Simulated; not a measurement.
The reference is ZrSiO4 (space group I4_1/amd, No. 141; a = 6.616 Å, c = 5.977 Å). Axes: x, y, z lie along a, b, c of the conventional cell.

All numbers come from PBEsol (PAW, no SOC).

Before the change:

The pressure comes out as 0.0 kbar.

It is then changed as follows: strain tensor (xx, yy, zz, yz, xz, xy) = (+1.11, +0.66, −2.38, +1.16, −0.19, +0.83) %, atoms relaxed at fixed cell.

Q: Estimate the effect on the pressure.

A: The pressure (mean of the normal stresses, compression positive) goes from zero to 27.7 kbar.

Q: Predict the new largest internal atomic displacement.

A: The largest internal atomic displacement amounts to 0.019 Å.

No phonon test of stability was made.
